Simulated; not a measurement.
Starting geometry of a relaxation of a model of amorphous Si29O70H4 on silicon (110), as a machine-learned potential (CHGNet) left it. It is a model cell: composition and starting density were chosen by hand.

```xyz
187
Lattice="10.9400 0.0000 0.0000 0.0000 11.6036 0.0000 0.0000 0.0000 26.0413" Properties=species:S:1:pos:R:3 pbc="T T T"
Si     3.5941     0.0364     0.3091
Si     9.9287     2.1400     0.7225
Si     4.4111     3.4873    25.2047
Si     0.1673     6.0302    25.9162
Si     4.1311     7.9665     0.4104
Si    10.6813     9.5221     0.8561
Si     9.4578    11.4288     0.5243
Si     5.4870     1.6428     0.1577
Si    10.4733     3.2279    24.7367
Si     5.6820     6.1951     0.3211
Si     8.9368     7.9993     0.5719
Si     5.1593     9.9764     0.7074
Si     2.4948     0.1317     2.3252
Si     0.9621     1.9741     2.1038
Si     2.3136     3.8201     1.5356
Si     1.2296     5.8926     1.9670
Si     2.6975     7.7129     2.2478
Si     1.3651     9.6626     2.4588
Si     8.0077    11.5587     2.3628
Si     6.6633     1.8902     2.1959
Si     8.2829     3.5845     2.0629
Si     6.8325     5.6380     2.2691
Si     7.9128     7.6904     2.5694
Si     6.6324     9.6743     2.4678
Si     3.9533     0.0513     4.2191
Si    10.8239     1.9393     4.1901
Si     4.1700     3.8542     4.1982
Si    10.8521     5.7739     4.0308
Si     4.0193     7.6800     4.2152
Si    10.8404     9.6584     4.2759
Si     9.4678    11.5918     4.2208
Si     5.4186     1.8913     4.1992
Si     9.4589     3.8453     4.0988
Si     5.4726     5.7858     4.2049
Si     9.5047     7.7068     4.2765
Si     5.2627     9.6807     4.3247
Si     2.6427     0.0280     6.1629
Si     1.2887     1.9606     6.1132
Si     2.6762     3.8698     6.0607
Si     1.2878     5.7816     5.9831
Si     2.6622     7.7051     6.1336
Si     1.3291     9.6639     6.1341
Si     8.1015    11.6025     6.1156
Si     6.7685     1.9315     6.1183
Si     8.1335     3.8587     6.0878
Si     6.7755     5.7972     6.1663
Si     8.1218     7.7314     6.1791
Si     6.7391     9.6643     6.1617
Si     4.0318     0.0324     8.0880
Si    10.8770     1.9715     8.0729
Si     4.0738     3.8761     8.0024
Si    10.8391     5.7930     7.9021
Si     4.0259     7.7399     8.0975
Si    10.8654     9.7010     7.9986
Si     9.5435     0.0433     7.9606
Si     5.4215     1.9378     8.0561
Si     9.4786     3.8722     8.0343
Si     5.4121     5.8285     8.1157
Si     9.5377     7.7480     8.0564
Si     5.3731     9.6827     8.0719
Si     2.7061     0.0656    10.0537
Si     1.2653     1.9508    10.0543
Si     2.6016     3.8547     9.8302
Si     1.2957     5.8083     9.7660
Si     2.5330     7.8047     9.9491
Si     1.3264     9.7949     9.8694
Si     8.2330    11.5968     9.8635
Si     6.8128     1.8987     9.9669
Si     8.0817     3.8801     9.9828
Si     6.8733     5.9238     9.9880
Si     8.2651     7.7575    10.0333
Si     6.9128     9.6844     9.8391
Si     4.0737    11.4520    11.9891
Si     0.0554     2.3581    12.1374
Si     3.6817     4.2091    11.8100
Si     0.0008     5.5616    11.6583
Si     3.1640     7.7939    12.2200
Si    10.9079    10.0216    11.6337
Si    10.0065     0.4014    12.6959
Si     5.5692     1.7079    11.9283
Si     9.3277     3.9590    11.9490
Si     5.7830     6.4849    11.9609
Si     9.5211     7.3125    12.0090
Si     5.7580     9.7781    11.8202
Si     7.8149     5.8941    16.3613
Si     3.3808     7.1503    21.5825
Si     9.6555    11.2763    17.4563
Si     4.7450     5.8612    17.6008
Si     8.9369     7.6836    22.1699
Si     1.5493    10.8703    23.9200
Si     3.6933    11.2195    18.2735
Si     7.9122     9.7311    24.4169
Si     2.6282     2.2020    19.0904
Si     4.3900     8.3060    19.1716
Si     8.1410     4.9673    23.7051
Si     1.8736     3.6899    14.2252
Si    10.4964     1.4878    19.5980
Si     9.9871     0.4245    22.3930
Si     0.6895     7.8986    23.4353
Si     4.1784     4.4373    20.4590
Si     5.5811     3.1470    22.8604
Si     7.8466     5.7045    13.9904
Si     3.4287     8.8215    23.4445
Si     8.4967     2.5247    17.5293
Si     7.2691     0.0172    13.8059
Si     5.6214    10.5925    16.0761
Si     7.0771     0.7214    23.6454
Si     8.5358     4.9976    20.4834
Si     3.3100    10.3570    13.9988
Si     1.4099    10.4482    16.2994
Si     7.3967     7.6449    19.5276
Si     3.7917     3.3834    16.4228
Si     7.7349     8.7009    17.4528
O      0.3532     4.5370    25.3088
O      8.2646     7.5422    16.4396
O      3.5185     5.5669    21.4870
O      2.1822     7.7757    22.6275
O     10.3951     8.6769    12.3372
O      3.3168     8.3024    24.9453
O      3.1051     2.9423    15.0300
O      6.1756     5.8247    16.8564
O      8.8941     0.2436    13.8694
O      6.0748     1.5489    22.6430
O      6.8032     1.2849    25.1491
O      8.3629     6.1377    22.4130
O      8.8429     9.8881    17.5415
O      1.0596     1.9268    19.2366
O      7.7139     8.5510    25.5299
O      0.8273     6.9516    24.7096
O      5.1923     8.1141    12.1620
O     10.3202     1.4860    21.2004
O      2.8016     8.9360    13.3555
O      2.8881    10.3073    23.0130
O      5.0750     4.9998    25.4021
O      8.7421     0.9344    17.0121
O      2.9840     3.5659     0.0065
O      2.2398    10.9543    17.6083
O      2.1543    10.9977    14.9548
O      0.4799     0.3211    23.2426
O      1.3657     8.8133    16.4042
O      8.4439     4.3005    13.4023
O      2.9006     2.6828    17.5784
O      3.6786     5.0247    16.6738
O      0.8461     2.5940    13.6396
O      6.9491     4.0229    23.1338
O      4.1836     9.8966    19.0587
O      2.2502    11.4531    25.2413
O      4.4887     8.0556    22.4426
O      2.9768     3.4008    20.1229
O      6.8601    10.2315    13.0259
O      9.5348     6.5197    26.0171
O      4.8113    11.5525    17.1346
O      6.7730    10.6762    23.6553
O      4.2512     7.4230    17.7990
O      8.6739     7.0321    13.4156
O      5.8223     8.0323    19.9087
O      8.5599     8.8503    23.1995
O      6.3479     9.3687    16.8583
O      6.7355    11.5182    15.3451
O      9.4572     3.9984    23.6361
O      9.5450    11.0943    11.2807
O      3.5231     0.8495    19.3338
O      3.4936     3.8096     2.6534
O      4.5792     9.9757    14.9828
O      1.1156     4.7433    15.2289
O      9.4432     2.5419    18.9481
O      3.1461     7.7882    20.1248
O      7.4682     5.9850    19.6764
O     10.5774     7.5422    22.2489
O      8.8963    10.8828    25.0497
O     10.2441    11.5988    18.9635
O      6.6352     1.3697    13.1489
O      4.3262     5.7578    11.7518
O      4.7203     5.1673    19.1062
O      0.6472     9.4574    23.8758
O      8.6332     0.9755    23.1252
O      2.6016     4.4896    13.0082
O     10.8694    11.1133    16.3839
O      5.3116     3.6410    21.2706
O      4.8249     3.1418    12.3086
O      8.4110     8.1898    20.7230
O      6.3267     5.9366    13.3816
O      0.4288    11.0517    12.8608
H      9.7414    10.7105    21.7958
H      0.6330     8.3604    15.9482
H      1.6957     5.3524    15.7209
H      5.2092     2.9898    16.5037
```

Computed with PBE, scalar-relativistic without spin-orbit coupling (plane waves to 420 eV, PAW). Sampling: the zone centre alone; Fermi-Dirac width 0.05 eV; no spin polarisation. One k-point is coarse where levels lie close to the Fermi energy, as here: forces can move by some tenths of an eV/Å on a denser mesh. The cell may change along c alone.

Bonds are counted up to Si-Si 2.60 Å, Si-O 1.98 Å, Si-H 1.70 Å, O-O 1.58 Å, O-H 1.16 Å, H-H 0.90 Å. Two cations that share two anions don't count as bonded, nor two that share one unless they lie closer than Si-Si 2.38 Å.

Task: What does the relaxation do?

Result: The energy falls by 31 meV/atom in 22 steps, and the largest force component goes from 1.66 to 0.025 eV/Å. Self-consistency was reached. The volume changes by +0.3 %, to 3315.8 Å³ (the energy change holds a step of up to some meV/atom where a fresh plane-wave basis is taken at the new cell). Stress components of up to 1.8 GPa stay. Mean coordination at one set of cut-offs (metal atoms count anions alone where O, N, F or Cl are present; crystal and film together): Si 3.85 to 3.91, O 2.01 to 2.03, H 1.00 to 1.00. A later run seeded with moments kept them and lay lower, so this end isn't the lowest state found.

Task: How do the atoms move (Å, apart from the cell's own change and a common shift)?

Result: 
```json
[
 {"atom": "O160", "dx": "-0.78", "dy": "0.44", "dz": "0.82"},
 {"atom": "Si95", "dx": "-0.62", "dy": "0.55", "dz": "0.42"},
 {"atom": "O145", "dx": "-0.54", "dy": "0.74", "dz": "-0.02"},
 {"atom": "O157", "dx": "-0.84", "dy": "0.27", "dz": "0.06"},
 {"atom": "Si108", "dx": "-0.49", "dy": "0.04", "dz": "0.68"},
 {"atom": "Si77", "dx": "-0.57", "dy": "-0.42", "dz": "0.43"},
 {"atom": "O169", "dx": "-0.36", "dy": "0.55", "dz": "0.47"},
 {"atom": "O123", "dx": "0.31", "dy": "0.54", "dz": "0.23"},
 {"atom": "Si92", "dx": "-0.52", "dy": "0.23", "dz": "0.28"},
 {"atom": "Si12", "dx": "0.47", "dy": "0.00", "dz": "-0.40"},
 {"atom": "Si76", "dx": "0.32", "dy": "0.51", "dz": "0.16"},
 {"atom": "Si89", "dx": "-0.36", "dy": "0.39", "dz": "0.28"},
 {"atom": "O179", "dx": "-0.52", "dy": "-0.06", "dz": "0.29"},
 {"atom": "O118", "dx": "-0.47", "dy": "0.29", "dz": "0.02"},
 {"atom": "O125", "dx": "-0.23", "dy": "0.34", "dz": "0.36"},
 {"atom": "O153", "dx": "-0.14", "dy": "0.53", "dz": "0.07"},
 {"atom": "H184", "dx": "0.12", "dy": "0.01", "dz": "0.52"},
 {"atom": "Si10", "dx": "0.39", "dy": "0.00", "dz": "-0.36"},
 {"atom": "Si9", "dx": "-0.30", "dy": "0.32", "dz": "-0.26"},
 {"atom": "Si104", "dx": "-0.35", "dy": "-0.15", "dz": "0.34"},
 {"atom": "H185", "dx": "-0.44", "dy": "0.11", "dz": "-0.22"},
 {"atom": "Si81", "dx": "0.36", "dy": "0.34", "dz": "0.03"},
 {"atom": "O124", "dx": "0.26", "dy": "0.37", "dz": "0.20"},
 {"atom": "O175", "dx": "0.27", "dy": "0.17", "dz": "0.36"},
 {"atom": "O147", "dx": "0.44", "dy": "0.17", "dz": "-0.03"},
 {"atom": "O116", "dx": "-0.45", "dy": "-0.04", "dz": "-0.08"},
 {"atom": "Si107", "dx": "0.21", "dy": "0.36", "dz": "0.16"},
 {"atom": "O140", "dx": "-0.37", "dy": "-0.05", "dz": "-0.23"},
 {"atom": "Si5", "dx": "0.37", "dy": "0.04", "dz": "-0.19"},
 {"atom": "O132", "dx": "-0.39", "dy": "0.01", "dz": "-0.10"},
 {"atom": "O121", "dx": "0.17", "dy": "-0.17", "dz": "0.33"},
 {"atom": "Si1", "dx": "0.39", "dy": "0.05", "dz": "0.00"},
 {"atom": "O176", "dx": "0.22", "dy": "0.24", "dz": "0.17"},
 {"atom": "O168", "dx": "0.16", "dy": "0.10", "dz": "0.32"},
 {"atom": "H187", "dx": "-0.02", "dy": "-0.36", "dz": "0.01"},
 {"atom": "Si101", "dx": "-0.15", "dy": "0.26", "dz": "0.20"},
 {"atom": "O130", "dx": "0.33", "dy": "-0.13", "dz": "-0.03"},
 {"atom": "Si100", "dx": "-0.33", "dy": "-0.09", "dz": "0.05"},
 {"atom": "O139", "dx": "0.27", "dy": "0.15", "dz": "0.15"},
 {"atom": "O144", "dx": "0.20", "dy": "-0.20", "dz": "-0.18"},
 {"atom": "Si99", "dx": "-0.09", "dy": "0.26", "dz": "0.18"},
 {"atom": "Si90", "dx": "0.29", "dy": "0.14", "dz": "0.06"},
 {"atom": "H186", "dx": "-0.21", "dy": "-0.10", "dz": "-0.22"},
 {"atom": "O159", "dx": "-0.01", "dy": "-0.32", "dz": "-0.05"},
 {"atom": "O137", "dx": "-0.07", "dy": "-0.31", "dz": "-0.04"},
 {"atom": "O134", "dx": "-0.16", "dy": "0.06", "dz": "0.27"},
 {"atom": "Si98", "dx": "0.20", "dy": "0.10", "dz": "0.22"},
 {"atom": "Si17", "dx": "0.26", "dy": "0.00", "dz": "-0.16"},
 {"atom": "Si22", "dx": "0.24", "dy": "0.02", "dz": "-0.19"},
 {"atom": "O127", "dx": "-0.15", "dy": "-0.18", "dz": "-0.20"},
 {"atom": "O165", "dx": "-0.08", "dy": "-0.22", "dz": "-0.19"},
 {"atom": "O182", "dx": "0.01", "dy": "-0.27", "dz": "-0.12"},
 {"atom": "Si85", "dx": "0.09", "dy": "-0.26", "dz": "0.10"},
 {"atom": "O115", "dx": "0.05", "dy": "-0.23", "dz": "0.18"},
 {"atom": "Si106", "dx": "-0.08", "dy": "-0.27", "dz": "-0.09"},
 {"atom": "O141", "dx": "0.26", "dy": "0.08", "dz": "-0.07"},
 {"atom": "O149", "dx": "-0.21", "dy": "-0.14", "dz": "-0.12"},
 {"atom": "O170", "dx": "-0.24", "dy": "0.08", "dz": "0.13"},
 {"atom": "Si8", "dx": "0.20", "dy": "0.16", "dz": "0.12"},
 {"atom": "O173", "dx": "0.08", "dy": "-0.14", "dz": "-0.22"},
 {"atom": "O152", "dx": "-0.09", "dy": "-0.21", "dz": "-0.14"},
 {"atom": "Si86", "dx": "-0.26", "dy": "-0.02", "dz": "-0.08"},
 {"atom": "O143", "dx": "0.19", "dy": "-0.19", "dz": "0.03"},
 {"atom": "Si18", "dx": "0.22", "dy": "-0.01", "dz": "-0.15"},
 {"atom": "O158", "dx": "-0.08", "dy": "-0.25", "dz": "-0.02"},
 {"atom": "Si6", "dx": "0.08", "dy": "0.25", "dz": "-0.01"},
 {"atom": "O163", "dx": "0.17", "dy": "-0.16", "dz": "-0.12"},
 {"atom": "Si93", "dx": "-0.15", "dy": "-0.14", "dz": "-0.16"},
 {"atom": "O148", "dx": "-0.14", "dy": "-0.20", "dz": "-0.09"},
 {"atom": "O164", "dx": "-0.10", "dy": "-0.21", "dz": "-0.12"},
 {"atom": "O166", "dx": "-0.16", "dy": "-0.10", "dz": "0.17"},
 {"atom": "O171", "dx": "-0.21", "dy": "-0.13", "dz": "0.05"},
 {"atom": "O161", "dx": "-0.08", "dy": "0.18", "dz": "-0.15"},
 {"atom": "O128", "dx": "0.24", "dy": "-0.03", "dz": "0.04"},
 {"atom": "Si88", "dx": "0.08", "dy": "-0.19", "dz": "0.13"},
 {"atom": "O119", "dx": "0.22", "dy": "-0.07", "dz": "-0.09"},
 {"atom": "O155", "dx": "-0.14", "dy": "-0.01", "dz": "-0.20"},
 {"atom": "O181", "dx": "-0.09", "dy": "0.17", "dz": "0.14"},
 {"atom": "Si73", "dx": "-0.01", "dy": "-0.23", "dz": "-0.05"},
 {"atom": "Si20", "dx": "0.12", "dy": "-0.04", "dz": "0.20"},
 {"atom": "O180", "dx": "-0.06", "dy": "-0.16", "dz": "-0.15"},
 {"atom": "O162", "dx": "-0.10", "dy": "-0.12", "dz": "-0.17"},
 {"atom": "O172", "dx": "-0.17", "dy": "-0.09", "dz": "0.13"},
 {"atom": "Si11", "dx": "0.20", "dy": "0.11", "dz": "-0.01"},
 {"atom": "Si34", "dx": "0.14", "dy": "-0.03", "dz": "-0.18"},
 {"atom": "O174", "dx": "-0.06", "dy": "-0.16", "dz": "0.15"},
 {"atom": "O142", "dx": "-0.13", "dy": "-0.12", "dz": "-0.15"},
 {"atom": "Si69", "dx": "0.21", "dy": "0.03", "dz": "0.08"},
 {"atom": "O117", "dx": "-0.20", "dy": "0.10", "dz": "-0.03"},
 {"atom": "Si30", "dx": "0.19", "dy": "0.01", "dz": "-0.12"},
 {"atom": "O131", "dx": "0.15", "dy": "-0.16", "dz": "0.03"},
 {"atom": "Si65", "dx": "0.14", "dy": "-0.11", "dz": "0.13"},
 {"atom": "Si84", "dx": "0.06", "dy": "-0.20", "dz": "-0.06"},
 {"atom": "Si91", "dx": "-0.08", "dy": "-0.17", "dz": "-0.11"},
 {"atom": "O154", "dx": "0.02", "dy": "-0.20", "dz": "0.05"},
 {"atom": "Si71", "dx": "0.06", "dy": "-0.06", "dz": "-0.19"},
 {"atom": "Si16", "dx": "0.19", "dy": "0.02", "dz": "-0.07"},
 {"atom": "Si96", "dx": "0.10", "dy": "-0.13", "dz": "-0.11"},
 {"atom": "Si66", "dx": "0.01", "dy": "-0.18", "dz": "-0.08"},
 {"atom": "Si83", "dx": "-0.08", "dy": "0.14", "dz": "-0.11"},
 {"atom": "Si109", "dx": "-0.14", "dy": "-0.12", "dz": "-0.06"},
 {"atom": "O177", "dx": "0.02", "dy": "-0.12", "dz": "-0.15"},
 {"atom": "Si2", "dx": "0.03", "dy": "0.13", "dz": "-0.12"},
 {"atom": "Si111", "dx": "-0.05", "dy": "0.09", "dz": "0.16"},
 {"atom": "O183", "dx": "-0.11", "dy": "0.05", "dz": "-0.14"},
 {"atom": "Si23", "dx": "0.18", "dy": "0.05", "dz": "-0.02"},
 {"atom": "Si112", "dx": "0.04", "dy": "-0.17", "dz": "-0.03"},
 {"atom": "Si28", "dx": "0.16", "dy": "0.01", "dz": "-0.09"},
 {"atom": "Si80", "dx": "-0.05", "dy": "-0.17", "dz": "0.01"},
 {"atom": "Si31", "dx": "0.18", "dy": "0.01", "dz": "-0.02"},
 {"atom": "Si35", "dx": "0.17", "dy": "0.03", "dz": "-0.04"},
 {"atom": "Si110", "dx": "-0.15", "dy": "-0.07", "dz": "-0.05"},
 {"atom": "O133", "dx": "0.17", "dy": "-0.01", "dz": "0.02"},
 {"atom": "Si29", "dx": "0.15", "dy": "-0.02", "dz": "-0.09"},
 {"atom": "Si97", "dx": "-0.10", "dy": "-0.14", "dz": "0.03"},
 {"atom": "Si68", "dx": "0.14", "dy": "-0.02", "dz": "0.09"},
 {"atom": "O120", "dx": "0.13", "dy": "-0.03", "dz": "-0.11"},
 {"atom": "Si7", "dx": "-0.07", "dy": "0.15", "dz": "-0.03"},
 {"atom": "Si70", "dx": "0.07", "dy": "-0.09", "dz": "-0.12"},
 {"atom": "Si13", "dx": "0.14", "dy": "0.04", "dz": "-0.08"},
 {"atom": "O150", "dx": "0.03", "dy": "-0.02", "dz": "-0.16"},
 {"atom": "O135", "dx": "-0.14", "dy": "0.00", "dz": "0.08"},
 {"atom": "Si3", "dx": "0.05", "dy": "0.03", "dz": "0.15"},
 {"atom": "O126", "dx": "-0.09", "dy": "-0.07", "dz": "-0.11"},
 {"atom": "O156", "dx": "-0.09", "dy": "-0.12", "dz": "0.06"},
 {"atom": "Si75", "dx": "0.03", "dy": "-0.07", "dz": "-0.14"},
 {"atom": "Si79", "dx": "-0.07", "dy": "0.11", "dz": "-0.08"},
 {"atom": "Si82", "dx": "0.04", "dy": "-0.12", "dz": "-0.09"},
 {"atom": "O151", "dx": "0.10", "dy": "0.09", "dz": "0.08"},
 {"atom": "Si59", "dx": "0.09", "dy": "-0.02", "dz": "-0.12"},
 {"atom": "O122", "dx": "-0.08", "dy": "-0.01", "dz": "-0.12"},
 {"atom": "Si42", "dx": "0.13", "dy": "-0.03", "dz": "-0.07"},
 {"atom": "Si39", "dx": "0.11", "dy": "-0.02", "dz": "-0.10"},
 {"atom": "Si56", "dx": "0.13", "dy": "-0.03", "dz": "0.04"},
 {"atom": "Si63", "dx": "0.00", "dy": "-0.01", "dz": "-0.14"},
 {"atom": "O167", "dx": "-0.12", "dy": "0.00", "dz": "-0.07"},
 {"atom": "Si54", "dx": "0.08", "dy": "-0.04", "dz": "-0.11"},
 {"atom": "Si19", "dx": "0.10", "dy": "-0.05", "dz": "0.08"},
 {"atom": "Si78", "dx": "-0.10", "dy": "0.02", "dz": "-0.09"},
 {"atom": "Si33", "dx": "0.13", "dy": "0.02", "dz": "0.05"},
 {"atom": "O136", "dx": "-0.05", "dy": "-0.12", "dz": "-0.05"},
 {"atom": "Si26", "dx": "0.13", "dy": "0.03", "dz": "0.01"},
 {"atom": "Si113", "dx": "-0.02", "dy": "-0.13", "dz": "0.00"},
 {"atom": "Si41", "dx": "0.12", "dy": "-0.04", "dz": "-0.05"},
 {"atom": "Si44", "dx": "0.13", "dy": "-0.03", "dz": "0.03"},
 {"atom": "Si61", "dx": "-0.02", "dy": "-0.13", "dz": "-0.03"},
 {"atom": "Si46", "dx": "0.08", "dy": "0.00", "dz": "-0.11"},
 {"atom": "O146", "dx": "0.03", "dy": "-0.11", "dz": "-0.07"},
 {"atom": "Si72", "dx": "0.05", "dy": "-0.08", "dz": "-0.09"},
 {"atom": "Si48", "dx": "0.06", "dy": "0.00", "dz": "-0.12"},
 {"atom": "O114", "dx": "-0.08", "dy": "0.09", "dz": "-0.06"},
 {"atom": "Si21", "dx": "0.10", "dy": "-0.02", "dz": "0.08"},
 {"atom": "Si27", "dx": "0.08", "dy": "-0.01", "dz": "-0.10"},
 {"atom": "Si51", "dx": "0.09", "dy": "-0.04", "dz": "-0.08"},
 {"atom": "O129", "dx": "0.03", "dy": "0.12", "dz": "0.03"},
 {"atom": "Si36", "dx": "0.05", "dy": "0.03", "dz": "-0.11"},
 {"atom": "Si43", "dx": "0.11", "dy": "-0.03", "dz": "-0.05"},
 {"atom": "Si60", "dx": "0.07", "dy": "-0.03", "dz": "-0.10"},
 {"atom": "Si47", "dx": "0.08", "dy": "0.00", "dz": "-0.10"},
 {"atom": "Si87", "dx": "-0.12", "dy": "-0.03", "dz": "0.01"},
 {"atom": "Si105", "dx": "-0.07", "dy": "-0.10", "dz": "-0.01"},
 {"atom": "Si58", "dx": "0.06", "dy": "-0.01", "dz": "-0.10"},
 {"atom": "Si67", "dx": "0.06", "dy": "-0.07", "dz": "-0.07"},
 {"atom": "Si40", "dx": "0.10", "dy": "-0.03", "dz": "-0.05"},
 {"atom": "Si32", "dx": "0.05", "dy": "0.00", "dz": "0.11"},
 {"atom": "O178", "dx": "-0.08", "dy": "0.08", "dz": "0.03"},
 {"atom": "Si94", "dx": "-0.04", "dy": "-0.11", "dz": "-0.02"},
 {"atom": "Si55", "dx": "0.09", "dy": "-0.05", "dz": "-0.06"},
 {"atom": "Si52", "dx": "0.07", "dy": "-0.02", "dz": "-0.09"},
 {"atom": "Si24", "dx": "0.09", "dy": "-0.01", "dz": "-0.07"},
 {"atom": "Si103", "dx": "-0.01", "dy": "-0.08", "dz": "-0.08"},
 {"atom": "Si38", "dx": "0.11", "dy": "-0.02", "dz": "0.00"},
 {"atom": "Si74", "dx": "0.04", "dy": "0.07", "dz": "-0.06"},
 {"atom": "Si37", "dx": "0.09", "dy": "-0.02", "dz": "0.01"},
 {"atom": "Si49", "dx": "0.09", "dy": "-0.02", "dz": "0.01"},
 {"atom": "Si4", "dx": "0.07", "dy": "0.06", "dz": "0.01"},
 {"atom": "Si15", "dx": "0.06", "dy": "-0.07", "dz": "-0.02"},
 {"atom": "Si45", "dx": "0.09", "dy": "0.01", "dz": "0.01"},
 {"atom": "Si57", "dx": "0.07", "dy": "-0.02", "dz": "0.01"},
 {"atom": "Si50", "dx": "0.06", "dy": "-0.03", "dz": "-0.03"},
 {"atom": "O138", "dx": "-0.05", "dy": "-0.05", "dz": "0.01"},
 {"atom": "Si14", "dx": "-0.01", "dy": "-0.03", "dz": "-0.07"},
 {"atom": "Si62", "dx": "0.04", "dy": "-0.03", "dz": "-0.03"},
 {"atom": "Si64", "dx": "0.00", "dy": "0.01", "dz": "-0.06"},
 {"atom": "Si102", "dx": "0.01", "dy": "-0.02", "dz": "-0.05"},
 {"atom": "Si25", "dx": "0.04", "dy": "0.02", "dz": "-0.01"},
 {"atom": "Si53", "dx": "0.04", "dy": "-0.01", "dz": "0.01"}
]
```
